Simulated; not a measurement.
## F on the 1x1 (0001) surface of hcp Co, ferromagnetic, one in a 2x1 cell, started at the site 'hollow Co-Co-Co'

The numbers are results of PBE (plane waves to 420 eV, PAW), not measurements.

Slab: 9 atoms, 6.0 Å thick at the start under the adsorbate (thin: gaps and levels are the slab's own); k 7x14x1, smearing 0.1 eV, dipole-corrected; 4 atoms held, the rest relaxed; held to the start's symmetry, so lower structures may exist; spin-polarised, no spin-orbit, no U, no dispersion correction. At the end it is bonded to 3 Co. In PBE this state lies 0.08 eV over the lowest of the starts that converged ('hollow Co-Co-Co over Co at depth 2.0 Å').

```yaml
adsorption energy against ½ F2(g): -2.87 eV
work_function_of_the_top_face: 6.19 eV
change_of_the_work_function: 1.21 eV
change_of_the_step_from_the_bottom_to_the_top_vacuum_level_against_the_clean_slab: 1.23 eV
energy_released_by_relaxation: 0.47 eV
height of the binding atom over the mean of the host atoms within 0.3 Å of the top one: 1.430 Å
magnetic_moment_of_the_cell: 13.82 μB
nearest_host_atoms_of_the_binding_atom: Co at 2.00 Å, Co at 2.06 Å, Co at 2.06 Å
largest_move_of_a_host_atom: 0.08 Å
cost: about 7 core-minutes (a rough figure)
```

A negative adsorption energy means that the adsorbate is more stable on the surface than in its reference.
